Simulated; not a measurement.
**SnTe, pressure series**

Start from SnTe in the rock salt structure (space group Fm-3m, No. 225).

```yaml
crystal:
  lattice:
    - [0.00000, 3.20458, 3.20458]
    - [3.20458, 0.00000, 3.20458]
    - [3.20458, 3.20458, 0.00000]
  atoms:
    - { symbol: Te, position: [0.00000, 0.00000, 0.00000] }
    - { symbol: Sn, position: [0.50000, 0.50000, 0.50000] }
```

Cell and atoms are relaxed at each pressure.

Computed with DFT with PBE, PAW potentials and a 420 eV plane-wave cutoff, spin-orbit coupling left out.

Notes on the quantities. enthalpy: H = E + PV relative to the base's energy.

| change | lattice parameter a | band gap | enthalpy |
|---|---|---|---|
| base | 6.409 Å | 0.05 eV | – |
| pressure −2 GPa | 6.530 Å | 0.20 eV | -0.42 eV/atom |
| pressure −1 GPa | [?] | [?] | -0.21 eV/atom |
| pressure 0.9 GPa | 6.365 Å | zero | +0.18 eV/atom |
| pressure 15 GPa | 5.946 Å | zero | +2.71 eV/atom |
| pressure 22.5 GPa | 5.813 Å | zero | +3.90 eV/atom |
| pressure 30 GPa | 5.709 Å | zero | +5.02 eV/atom |

Problem. What belongs in the blanks?

Solution. 
- pressure −1 GPa, lattice parameter a: 6.466 Å
- pressure −1 GPa, band gap: 0.12 eV

With Te present, leaving out spin-orbit coupling can change the band edges. Load acts through the strain it causes; cell and atoms are relaxed under it. No phonon test of stability was made. No other phases were tried under pressure. The final runs are not spin-polarised. The zero or small gap of SnTe can change with the level of theory.
